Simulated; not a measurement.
## ZnSe (F-43m, No. 216; start COD 1538613): lattice constant a by level of theory

No measured value is used here.

| level (code) | value (Å) |
|---|---|
| LDA | 5.567 |
| PBE | 5.732 |
| PBEsol | 5.634 |
| r²SCAN | ___ |

### Question
Complete the blanks.

### Answer

- r²SCAN, value (Å): 5.666

LDA, PBE, PBEsol, r²SCAN: the relaxation kept the zinc-blende symmetry, that of ZnSe's stable phase. Cutoffs differ between the levels. The program's density-functional and Hartree–Fock values are scalar-relativistic unless marked +SOC, with PAW data made under PBE.
